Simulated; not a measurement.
N vacancy (broken-bond start) in wurtzite GaN (start: the N site; a neighbour pushed 0.95 Å away from the vacancy; 192-site cell, 2×2×2 shifted sampling), charge +1. These are PBE, PAW (plane waves to 420 eV) values and carry that method's errors.

- total energy of the defect cell: -399744.1447 eV
- total energy of the perfect cell: -400120.2173 eV
- μ(N) in N2 molecule in a box, atoms added −1: -384.0131 eV
- Δμ(N), Ga-rich: -0.884 eV
- valence-band maximum on the cell's zero: 9.261 eV
- image correction with alignment: 0.093 eV
- Fermi level above the maximum: 0.50 eV

Question: Work out the formation energy.

Answer: E_f = E(defect) − E(perfect) − Σ n μ + q (E_VBM + E_F) + E_corr = 376.073 − (384.898) + (9.761) + (0.093) = 1.03 eV.
